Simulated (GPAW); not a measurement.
Input and output of a self-consistent single point for MgTiF₆ (R-3, 8 atoms in the cell) (GPAW).

Method of the run: PBEsol, GPAW PAW datasets PBEsol (made by gpaw-setup) (plane waves; GPAW).

```
CELL_PARAMETERS angstrom
      2.60828     1.50589     4.44451
     -2.60828     1.50589     4.44451
      0.00000    -3.01178     4.44451
ATOMIC_POSITIONS crystal
  Mg 0.50000 0.50000 0.50000
  Ti 0.00000 0.00000 0.00000
  F  0.67162 0.84246 0.24225
  F  0.32838 0.15754 0.75775
  F  0.24225 0.67162 0.84246
  F  0.75775 0.32838 0.15754
  F  0.84246 0.24225 0.67162
  F  0.15754 0.75775 0.32838
```

Reference input (self-consistent single point, DFT PBEsol, plane waves, GPAW PAW datasets PBEsol (made by gpaw-setup)): mode = pw; ecut = 900 eV; xc = PBEsol; kpts = 4 4 4; mesh shift (steps) = 0 0 0; occupations.name = fermi-dirac; occupations.width = 0.01 eV; nbands = -8; convergence.bands = -6; symmetry.symmorphic = false; symmetry.tolerance = 0.0005; maxiter = 120. This run's input differs from it in these lines:

```diff
@@ -1,2 +1,3 @@
 from ase import Atoms
+from ase.dft.kpoints import monkhorst_pack
 from ase.units import GPa
@@ -20,3 +21,3 @@
             xc='PBEsol',
-            kpts={'size': (4, 4, 4), 'gamma': True},
+            kpts=monkhorst_pack((4, 4, 4)) + [-0.5 / 4, -0.5 / 4, 0],
             occupations={'name': 'fermi-dirac', 'width': 0.01},
```

The program printed (abridged):

```
     iter     time        total  log10-change:
                         energy   eigst   dens
iter:   1 --:--:--   -53.199985   +0.05
iter:   2 --:--:--   -51.836315   -0.82  -1.15
iter:   3 --:--:--   -48.623370   -0.10  -1.20
iter:   4 --:--:--   -48.616480   -1.47  -1.52
iter:   5 --:--:--   -48.819805   -1.33  -1.55
iter:   6 --:--:--   -48.666421   -1.11  -1.82
iter:   7 --:--:--   -48.644181   -1.42  -2.07
iter:   8 --:--:--   -48.598859   -2.29  -2.15
iter:   9 --:--:--   -48.594781   -2.85  -2.80
iter:  10 --:--:--   -48.600559c  -2.65  -2.89
iter:  11 --:--:--   -48.594153c  -2.92  -2.65
iter:  12 --:--:--   -48.594227c  -4.24  -3.48
iter:  13 --:--:--   -48.594222c  -5.58  -3.61
iter:  14 --:--:--   -48.594206c  -5.31  -3.64
iter:  15 --:--:--   -48.594204c  -6.04  -3.70
iter:  16 --:--:--   -48.594214c  -5.69  -3.76
iter:  17 --:--:--   -48.594213c  -5.47  -3.99
iter:  18 --:--:--   -48.594212c  -6.92  -4.05c
iter:  19 --:--:--   -48.594209c  -7.44c -4.08c
Converged after 19 iterations.

Dipole moment: (-0.000000, -0.000000, -0.000001) |e|*Ang

Energy contributions relative to reference atoms: (reference = -44871.511849)

Kinetic:        +52.084793
Potential:      -57.420594
External:        +0.000000
XC:             -43.558936
Entropy (-ST):   -0.000000
Local:           +0.300528
SIC:             +0.000000
--------------------------
Free energy:    -48.594209
Extrapolated:   -48.594209

Showing only first 2 kpts
 Kpt  Band  Eigenvalues  Occupancy
  0    30     -2.09835    2.00000
  0    31     -1.76124    2.00000
  0    32      3.17886    0.00000
  0    33      3.26902    0.00000

  1    30     -1.96610    2.00000
  1    31     -1.91767    2.00000
  1    32      3.23910    0.00000
  1    33      3.27757    0.00000

Fermi level: 0.61986

Gap: 4.872 eV
Transition (v -> c):
   [... lines left out ...]
Direct gap: 4.876 eV
   [... lines left out ...]
  2 F    -0.00787    0.07595    0.07400
  3 F     0.00787   -0.07595   -0.07400
  4 F    -0.06184   -0.04479    0.07400
  5 F     0.06184    0.04479   -0.07400
  6 F     0.06971   -0.03116    0.07400
  7 F    -0.06971    0.03116   -0.07400

Stress tensor:
     0.003858     0.000000     0.000000
     0.000000     0.003858     0.000000
     0.000000     0.000000     0.003943
Stress (GPa, Voigt): [0.6182 0.6182 0.6317 0.     0.     0.    ]
```

The run converged in 19 iterations. GPAW prints stress with tension positive. Against the reference run the free energy stays essentially unchanged (within 1 meV/atom), the largest force goes from 0.114 to 0.106 eV/Å and the gap on the mesh goes from 4.851 to 4.872 eV. The full log also holds: “Note: your k-points are not as symmetric as your crystal!”.

At such cutoffs GPAW's stress carries a finite-basis (Pulay) error, which enters relaxed cells too; its log prints stress with tension positive.

The starting cell comes from a database of computed structures (which also holds hypothetical and non-ambient phases and stackings), without a prior relaxation at this level.

Cost on one core of a shared machine: roughly 4 min.
